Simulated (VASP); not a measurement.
# MgO: transverse stress against strain

MgO (rock salt, Fm-3m, 9.327 Å³/atom and stress up to 0.24 GPa in the relaxed cell, cube axes along x, y and z) under a strain ε along a cube axis (axis z), the other axes held. PBEsol in VASP (plane waves, PAW), 600 eV, 12×12×12 Γ-centred mesh, Gaussian smearing 0.05 eV; ions are relaxed, or left where forces stay under 0.02 eV/Å, within the symmetry of each cell. Stress is positive for a compressed cell.

Here s stands for strain and y for stress xx.

```
strain (%)  stress xx (GPa)
----------  ---------------
-3.00                     ?
-1.50                  1.17
-1.00                  0.69
-0.50                  0.22
0.00                  -0.24
0.50                  -0.69
1.00                  -1.14
1.50                  -1.57
```

Fit y of the 7 rows that show it with a straight line. Means: s 0, y -0.223. About the means, the sum of products is -6.3950 and the sum of squares of s is 7.0000; the slope is their ratio. Least squares gives y = -0.223 - 0.9136·s. Residuals (row less fit): 0.023, -0.001, -0.014, -0.017, -0.010, -0.003, 0.023; standard error 0.018 (degrees of freedom: 5). The slope gives the elastic constant C12 = 91.4 ± 0.7 GPa (± standard error of the fit, which holds the terms cut off).

Question: Predict the withheld y at s = -3.00 from the fit, and compare with the calculation.

Answer: y = -0.223 - 0.9136 × (-3.0) = 2.518 GPa. The calculation gives 2.67 GPa, 0.152 GPa above the prediction (3.6 % of the range of y in the table). The row lies outside the fitted rows, so this is an extrapolation. From the scatter of the fitted rows alone, a prediction at this place has a standard error of 0.028 GPa, so the miss is 5.4 times that.

A polynomial of degree 2 through the 12 other runs of the series gives 2.67 there, so most of the miss is curvature that the fit leaves out. Rows are the converged runs of the series near zero and its far end, less any whose ions stayed unrelaxed beside relaxed ones; series whose fitted rows scatter by over a few per cent of the range, as at a crossing or softening among them, aren't shown in this form. Most that stay on the fit to the last digits aren't either.
